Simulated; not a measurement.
Output of an unnamed-code run (abridged):

```
WARN dft: RAYON_NUM_THREADS=1 ignored (pool sized by the plan → 1); use --threads N
basis.fft_grid_basis auto: the FFT boxes are laid along the combinations [[1, 0, 1], [0, 1, 1], [0, 0, 1]] of the cell's own vectors, 3.670, 3.670 and 6.117 Å …
Pseudopotentials: kind: paw
Pseudopotential: Hg, paw, valence charge 20
Pseudopotential: F, paw, valence charge 7
Crystal: 4 atoms, lattice volume = 74.606 Å³
Basis set: ecut = 420 eV, 1439 PW (Γ), FFT grids on a1+a3, a2+a3, a3
Bands: 33, of which v1, the nominal top of the filled ones, is band 27 counted from 1 (26 counted from 0)
Symmetry: 8 space group operations
Space group: I4mm (ITA 107), of the structure as read, at distance tolerance 4.2e-5 Å
k-points: 75 of 729 (time reversal used)
PAW frozen core: Hg, regenerated for the run's functional, and the local potential with it
PAW frozen core: F, regenerated for the run's functional, and the local potential with it
Initial density: superposition of atomic densities (neutral atoms: chi_scale 0, normalization atom), corrected by the library's trained network
Initial wavefunctions: pseudopotential atomic-orbital guess
Eigensolver: davidson
Functional: x = slater, c = lda
SCF iter   1: F=—  HF=-28631.371605 eV  |F-HF|=—  |Δ(HF+E_count)|=         —  Δρ=2.01e-2  dr2=2.32e-1  ethr=1.77e-3  ⟨swp⟩=5.0  Hψ=8184  notcnv=0  defer=292
all-band conjugate gradients solve this SCF's bands
preconditioner: auto → Resta (q_TF=auto, 2.585 Å⁻¹)
SCF iter   2: F=—  HF=-28631.316450 eV  |F-HF|=—  |Δ(HF+E_count)|=   5.52e-2  Δρ=6.40e-3  dr2=1.50e-2  ethr=4.29e-4  ⟨swp⟩=2.0  Hψ=4659  notcnv=0  defer=292
SCF iter   3: F=—  HF=-28631.312701 eV  |F-HF|=—  |Δ(HF+E_count)|=   3.75e-3  Δρ=2.23e-3  dr2=3.14e-3  ethr=2.78e-5  ⟨swp⟩=2.4  Hψ=3971  notcnv=0  defer=300
SCF iter   4: F=—  HF=-28631.311771 eV  |F-HF|=—  |Δ(HF+E_count)|=   9.30e-4  Δρ=6.14e-4  dr2=3.06e-4  ethr=5.81e-6  ⟨swp⟩=2.9  Hψ=3771  notcnv=0  defer=298
SCF iter   5: F=—  HF=-28631.311708 eV  |F-HF|=—  |Δ(HF+E_count)|=   6.30e-5  Δρ=2.34e-4  dr2=3.28e-5  ethr=5.66e-7  ⟨swp⟩=2.0  Hψ=3453  notcnv=0  defer=142
SCF iter   6: F=—  HF=-28631.311709 eV  |F-HF|=—  |Δ(HF+E_count)|=   4.96e-7  Δρ=1.34e-4  dr2=9.57e-6  ethr=6.08e-8  ⟨swp⟩=2.0  Hψ=3791  notcnv=0  defer=108
SCF iter   7: F=—  HF=-28631.311708 eV  |F-HF|=—  |Δ(HF+E_count)|=   9.57e-8  Δρ=4.03e-5  dr2=1.01e-6  ethr=1.77e-8  ⟨swp⟩=2.0  Hψ=2525  notcnv=0  defer=108
SCF iter   8: F=-28631.311709 eV  HF=-28631.311709 eV  |F-HF|=1.33e-9  |Δ(HF+E_count)|=   1.52e-7  Δρ=6.69e-6  dr2=3.70e-8  ethr=1.85e-10  ⟨swp⟩=8.5  Hψ=11549  notcnv=0
SCF 1 converged in 8 iterations: F = -28631.311709 eV  dr2 = 3.70e-8
SCF converged after 8 iterations
Free energy (F): -28631.311709 eV
Harris-Foulkes:  -28631.311709 eV  (|F-HF|=1.33e-9)
Internal energy: -28631.311709 eV  (E = F + TS)
E sigma→0 (E₀):  -28631.311709 eV
Fermi energy:    7.110540 eV
--- Per-component energies (eV) ---
  E_band       = -1001.175258
  E_kinetic    = 1612.670843
  E_local      = -6960.908825  (includes V_loc(G=0)·N_el)
  E_nonlocal   = 315.139948
  E_hartree    = 2890.818345
  E_xc         = -590.144500
  E_vxc        = -721.025079  (∫ρ·V_xc dr)
  E_paw        = -19685.113470  (= ΣΔE_a)
  E_vpaw       = -1028.695339  (= ΣTr[D̂ρ^β])
  E_aug_tail   = 0.005440  (compensation charges beyond the density's cutoff)
  E_ewald      = -6215.158178
  E_core_change = 1.378689  (= ΣΔE_core)
  E_smearing   = -0.000000  (= −TS)
  E_closure    = -0.000000  (closes the sum)
  Σ components = -28631.311709   (vs F -28631.311709, Δ=0.00e0)
--- Forces (eV/Å), atoms counted from 1 ---
  atom   1  Hg    -0.00000000     0.00000000    -1.06376489
  atom   2  Hg     0.00000000    -0.00000000     0.83964677
  atom   3  F     -0.00000000    -0.00000000     0.55804729
  atom   4  F      0.00000000     0.00000000    -0.33390635
  max |Σ_I F_I| component: 2.28e-5 eV/Å
--- Stress (GPa, compression-positive) ---
       -4.244651       0.000000       0.000000
        0.000000      -4.244651       0.000000
        0.000000       0.000000      -8.150361
  P = ⅓ Tr σ = -5.5466 GPa (-55.466 kbar)
  The stress holds the Pulay correction. Without it, at fixed plane waves, as pw.x and ABINIT print it: P = -6.0364 GPa
--- Band table (eV; the first three rows and the last of 75) ---
  k-point 0: bands = ["-105.5233", "-105.5024", "-54.0332", "-53.8300", "-53.7832", "-53.7832", "-53.7575", "-53.7575", "-13.6855", "-13.2520", "0.6016", "2.2626", "2.2626", "2.4583", "2.6727", "2.7408", "2.7408", "3.0208", "3.1400", "3.2574", [...]
  k-point 1: bands = ["-105.5233", "-105.5024", "-54.0331", "-53.8300", "-53.7835", "-53.7835", "-53.7578", "-53.7578", "-13.6547", "-13.2664", "0.6269", "2.1823", "2.2279", "2.5282", "2.5350", "2.6852", "2.8732", "2.8811", "3.0756", "3.2967", [...]
  k-point 2: bands = ["-105.5233", "-105.5024", "-54.0328", "-53.8301", "-53.7843", "-53.7842", "-53.7585", "-53.7584", "-13.5797", "-13.3035", "0.6817", "1.9314", "2.1664", "2.3686", "2.6472", "2.6953", "2.7155", "2.9577", "3.0566", "3.3763", [...]
  k-point 74: bands = ["-105.5233", "-105.5024", "-54.0323", "-53.8309", "-53.7837", "-53.7834", "-53.7577", "-53.7573", "-13.6598", "-13.2647", "0.7850", "1.8174", "1.8816", "2.0589", "2.4047", "2.7780", "2.9908", "2.9966", "3.1389", "3.5072", [...]
```

The structure:

```
CELL_PARAMETERS angstrom
     -1.83496     1.83496     5.53932
      1.83496    -1.83496     5.53932
      1.83496     1.83496    -5.53932
ATOMIC_POSITIONS crystal
  Hg 0.88903 0.88903 0.00000
  Hg 0.11548 0.11548 0.00000
  F  0.68815 0.68815 0.00000
  F  0.31185 0.31185 0.00000
```

Task: Reconstruct the input of this run.

Result: Other spellings and defaults could give the same log, and not every line can be read from it. The input that was run (DFT, LDA (PW92), plane waves, default PAW files made with PBE):

Unnamed-code input:
```yaml
crystal:
  lattice:
    - [-1.83496300, 1.83496300, 5.53931800]
    - [1.83496300, -1.83496300, 5.53931800]
    - [1.83496300, 1.83496300, -5.53931800]
  atoms:
    - { symbol: Hg, position: [0.88903300, 0.88903300, 0.00000000] }
    - { symbol: Hg, position: [0.11548000, 0.11548000, 0.00000000] }
    - { symbol: F, position: [0.68815000, 0.68815000, 0.00000000] }
    - { symbol: F, position: [0.31185000, 0.31185000, 0.00000000] }
basis:
  ecutwfc: 420.0 eV
kpoints:
  mp_grid:
    grid: [9, 9, 9]
hamiltonian:
  xc: lda
  pseudopotentials:
    kind: paw
scf:
  occupations:
    method: fixed
output:
  forces: true
  eigenvalues: true
  stress: true
```

The starting cell comes from a database of computed structures (which also holds hypothetical and non-ambient phases and stackings), without a prior relaxation at this level. Its lattice was rescaled by up to half a per cent. One atom was moved a little off its site on purpose. Spin-orbit coupling is off. With a pressure of about -6 GPa the cell is away from its equilibrium volume at this level. Forces in this geometry exceed 1 eV/Å. The unnamed code's pressure includes its estimate of the finite-basis (Pulay) stress. Another mesh or the band path of this cell gives a smaller gap, so this value is not converged in the mesh.

The unnamed code is a quantum-chemistry and plane-wave program.
